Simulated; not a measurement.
# Response to strain in C

Take C in the diamond structure (space group Fd-3m, No. 227) as the base.

```
C
1.0
    0.00000     1.78579     1.78579
    1.78579     0.00000     1.78579
    1.78579     1.78579     0.00000
C
2
Direct
  0.00000   0.00000   0.00000
  0.25000   0.25000   0.25000
```

Cartesian axes are those of the cell as printed.

Strains are applied to the cell and any free atomic positions relax.

Calculations: plane-wave PAW DFT at the PBE level (unnamed code 420 eV), scalar-relativistic without spin-orbit coupling.

Notes on the quantities. energy relative to the base: free energy F.

```csv
variant,smallest direct gap,gap character,band gap,energy relative to the base,shortest interatomic distance
base,5.58 eV,–,4.13 eV,0 meV/atom,1.547 Å
tensor shear ε_xy = +1.71 %,5.05 eV,"indirect, Γ → Γ–X (75 % along)",3.95 eV,+12 meV/atom,1.530 Å
tensor shear ε_xy = +0.86 %,5.32 eV,"indirect, Γ → Γ–X (75 % along)",4.07 eV,+2.9 meV/atom,1.538 Å
tensor shear ε_xy = +0.57 %,5.41 eV,"indirect, Γ → Γ–X (75 % along)",4.10 eV,+1.3 meV/atom,1.541 Å
tensor shear ε_xy = +1.43 %,5.14 eV,"indirect, Γ → Γ–X (75 % along)",3.99 eV,+8.1 meV/atom,1.533 Å
tensor shear ε_xy = +0.29 %,5.49 eV,"indirect, Γ → Γ–X (75 % along)",4.12 eV,+0.3 meV/atom,1.544 Å
tensor shear ε_xy = +1.14 %,5.23 eV,"indirect, Γ → Γ–X (75 % along)",4.04 eV,+5.2 meV/atom,1.536 Å
tensor shear ε_xy = +2.00 %,4.96 eV,"indirect, Γ → Γ–X (88 % along)",3.89 eV,+16 meV/atom,1.528 Å
```

Stability against distortions was not tested. k-point labels follow each cell's own Brillouin zone.
